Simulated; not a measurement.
Start of a relaxation of (ZnS)11/(ZnSe)3 zinc blende (001) superlattice on ZnSe:

```xyz
28
Lattice="4.0540 0.0000 0.0000 0.0000 4.0540 0.0000 0.0000 0.0000 37.4173" Properties=species:S:1:pos:R:3 pbc="T T T"
Zn     0.0000     0.0000     0.0000
S      2.0270     0.0000     1.3100
Zn     2.0270     2.0270     2.6199
S      0.0000     2.0270     3.9299
Zn     0.0000     0.0000     5.2398
S      2.0270     0.0000     6.5498
Zn     2.0270     2.0270     7.8597
S      0.0000     2.0270     9.1697
Zn     0.0000     0.0000    10.4797
S      2.0270     0.0000    11.7896
Zn     2.0270     2.0270    13.0996
S      0.0000     2.0270    14.4095
Zn     0.0000     0.0000    15.7195
S      2.0270     0.0000    17.0295
Zn     2.0270     2.0270    18.3394
S      0.0000     2.0270    19.6494
Zn     0.0000     0.0000    20.9593
S      2.0270     0.0000    22.2693
Zn     2.0270     2.0270    23.5793
S      0.0000     2.0270    24.8892
Zn     0.0000     0.0000    26.1992
S      2.0270     0.0000    27.5091
Zn     2.0270     2.0270    28.8191
Se     0.0000     2.0270    30.2521
Zn     0.0000     0.0000    31.6852
Se     2.0270     0.0000    33.1182
Zn     2.0270     2.0270    34.5513
Se     0.0000     2.0270    35.9843
```

The numbers are results of PBE (plane waves to 420 eV, PAW), not measurements. Spin–orbit coupling is left out. Its k-point mesh 6×6×1, Fermi–Dirac width 0.01 eV.

Held fixed: cell quantities a, b, angles; free forces relaxed under 0.02 eV/Å.

What does it relax into, and how much energy is released?

The energy falls by 0.074 eV, and the end has space group P-4m2, which the start had and the run cannot lower.

```xyz
28
Lattice="4.0540 0.0000 0.0000 0.0000 4.0540 0.0000 0.0000 0.0000 36.6221" Properties=species:S:1:pos:R:3 pbc="T T T"
Zn     0.0000     0.0000     0.0825
S      2.0270     0.0000     1.3621
Zn     2.0270     2.0270     2.6386
S      0.0000     2.0270     3.9122
Zn     0.0000     0.0000     5.1860
S      2.0270     0.0000     6.4600
Zn     2.0270     2.0270     7.7338
S      0.0000     2.0270     9.0077
Zn     0.0000     0.0000    10.2816
S      2.0270     0.0000    11.5555
Zn     2.0270     2.0270    12.8294
S      0.0000     2.0270    14.1033
Zn     0.0000     0.0000    15.3772
S      2.0270     0.0000    16.6511
Zn     2.0270     2.0270    17.9251
S      0.0000     2.0270    19.1989
Zn     0.0000     0.0000    20.4728
S      2.0270     0.0000    21.7466
Zn     2.0270     2.0270    23.0206
S      0.0000     2.0270    24.2945
Zn     0.0000     0.0000    25.5681
S      2.0270     0.0000    26.8445
Zn     2.0270     2.0270    28.1242
Se     0.0000     2.0270    29.5532
Zn     0.0000     0.0000    30.9822
Se     2.0270     0.0000    32.4144
Zn     2.0270     2.0270    33.8465
Se     0.0000     2.0270    35.2755
```
